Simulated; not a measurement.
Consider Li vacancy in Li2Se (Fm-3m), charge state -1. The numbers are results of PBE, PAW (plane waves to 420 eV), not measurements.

Settings: 96 host sites, the relaxed PBE lattice, the Γ point alone, smearing 0.01 eV, spin-restricted, no image-charge correction. No zero-point or tunnelling terms. The charge state is imposed; whether it is stable for some Fermi level was not computed. Forms of the defect that were not tried may lie lower.

Barriers: single points on a 2×2×2 k-point mesh shifted by half a step at the bands' geometries.

The only route run: one Li atom jumps into the vacancy from a nearby Li site; the atom moves 2.64 Å along (0.00, 0.00, -0.44) of the unit cell; the moving atom starts with neighbours 4 Li at 3.01, Li at 3.18; 2 Se at 2.55, 2 Se at 2.70 Å and ends with 3 Li at 3.01, Li at 3.01, Li at 3.18; 2 Se at 2.55, 2 Se at 2.70 Å. Its barrier is 0.30 eV. The program found a first-order saddle point. The defect has 6 equivalent sites to jump to, 3.00 Å away. Attempt frequency: 11 THz from the moving atom's own harmonic modes, a rough value.

Problem. Estimate the defect's diffusion coefficient at 400 K, how far it wanders in 1 s, and how much an error of 0.1 eV in the barrier would matter.

Solution. kT = 0.0345 eV, so each jump happens at Γ = ν exp(−E/kT) = 1.1e13 × exp(−8.70) ≈ 1.8e+09 s⁻¹. For uncorrelated jumps in a cubic host D = z λ² Γ / 6 = 6 × (3.00e-8 cm)² × 1.8e+09 / 6 ≈ 1.6e-06 cm²/s. The root-mean-square distance is √(6Dt) ≈ 30 µm. An error of 0.1 eV changes D by a factor exp(0.1/kT) ≈ 18, and the distance by its square root. This is the isolated defect's own diffusivity; trapping, its concentration and zero-point motion are left out.
